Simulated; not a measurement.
## A computed series for GaN: response to strain

Consider GaN in the wurtzite structure (space group P6_3mc, No. 186; a = 3.183 Å, c = 5.185 Å).

Strains are applied to the cell and any free atomic positions relax.

The values are results of PBEsol (PAW, no spin-orbit coupling), not measurements.

Candidates:
(a) isotropic strain −1.80 %
(b) isotropic strain −3.00 %
(c) isotropic strain −0.60 %
(d) isotropic strain −2.40 %
(e) isotropic strain −1.20 %

Notes on the quantities. energy relative to the base: free energy F.

**Question.** Order them by energy relative to the base, lowest first.

**Answer.** (c) isotropic strain −0.60 % (+2.2 meV/atom), (e) isotropic strain −1.20 % (+9.0 meV/atom), (a) isotropic strain −1.80 % (+21 meV/atom), (d) isotropic strain −2.40 % (+38 meV/atom), (b) isotropic strain −3.00 % (+60 meV/atom)

Whether these cells are dynamically stable was not tested.
